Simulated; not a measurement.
A structure of MoSe2 on TiS2 (TiS2 octahedral (1T); MoSe2 trigonal-prismatic (1H); facing atoms over hollows or bridges; layers strained to one cell) off equilibrium:

```
CELL_PARAMETERS angstrom
      3.37198     0.00000     0.00000
     -1.68599     2.92022     0.00000
      0.00000     0.00000    27.30000
ATOMIC_POSITIONS crystal
  S  0.66667 0.33333 0.32967
  Ti 0.00000 0.00000 0.38205
  S  0.33333 0.66667 0.43443
  Se 0.00000 0.00000 0.54799
  Mo 0.33333 0.66667 0.60916
  Se 0.00000 0.00000 0.67033
```

Calculation: PBE+D3(BJ) (plane waves to 420 eV, PAW). Scalar-relativistic, without spin–orbit coupling; the runs are not spin-polarised. Its k-point mesh 15×15×1, Fermi–Dirac width 0.05 eV. A dipole correction is on.

Question: What forces act on the atoms (eV/Å, in the order given)?

Answer: 
| atom | Fx | Fy | Fz |
|---|---|---|---|
| S1 | 0.000 | 0.000 | 0.009 |
| Ti2 | 0.000 | 0.000 | 0.013 |
| S3 | 0.000 | 0.000 | 0.043 |
| Se4 | 0.000 | 0.000 | 0.378 |
| Mo5 | 0.000 | 0.000 | -0.032 |
| Se6 | 0.000 | 0.000 | -0.411 |
